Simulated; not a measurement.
**Relaxation of the atoms of ZnGeN₂ (Pna2_1, 16 atoms in the cell) at several settings**

```
CELL_PARAMETERS angstrom
      5.45280     0.00000     0.00000
      0.00000     6.43529     0.00000
      0.00000     0.00000     5.19332
ATOMIC_POSITIONS crystal
  Zn 0.58333 0.87544 0.99931
  Zn 0.41667 0.12456 0.49931
  Zn 0.91667 0.37544 0.49931
  Zn 0.08333 0.62456 0.99931
  Ge 0.07680 0.12541 0.00026
  Ge 0.92320 0.87459 0.50026
  Ge 0.42320 0.62541 0.50026
  Ge 0.57680 0.37459 0.00026
  N  0.59769 0.85963 0.39243
  N  0.40231 0.14037 0.89243
  N  0.90231 0.35963 0.89243
  N  0.09769 0.64037 0.39243
  N  0.56613 0.39008 0.35900
  N  0.43387 0.60992 0.85900
  N  0.93387 0.89008 0.85900
  N  0.06613 0.10992 0.35900
```

Base: PBEsol, PAW files made with PBE. Its settings: kpoints.mp_grid.grid = 4 3 4; hamiltonian.xc = pbesol; hamiltonian.pseudopotentials = {kind: paw} (the program's default PAW files); scf.occupations.method = fixed. Starting volume 11.39 Å³ per atom.

Each line gives the change from the base single point and the result:

- atoms moved at random; relax: default → atoms; relax.f_tol: default → 0.03 eV/Å: pressure -1.16 GPa; largest force (vector length) 0.003 eV/Å; relaxation steps 4; free energy against the base single point -0.6 meV/atom.
- atoms moved at random; relax: default → atoms; relax.f_tol: default → 0.1 eV/Å: pressure -1.16 GPa; largest force (vector length) 0.077 eV/Å; relaxation steps 4; free energy against the base single point -0.5 meV/atom.
- atoms moved at random; relax: default → atoms; relax.f_tol: default → 0.005 eV/Å: pressure -1.16 GPa; largest force (vector length) 0.003 eV/Å; relaxation steps 5; free energy against the base single point -0.6 meV/atom.

The starting cell comes from a database of computed structures (which also holds hypothetical and non-ambient phases and stackings), without a prior relaxation at this level. The program's pressure includes its estimate of the finite-basis (Pulay) stress.

Keys are those of the program.
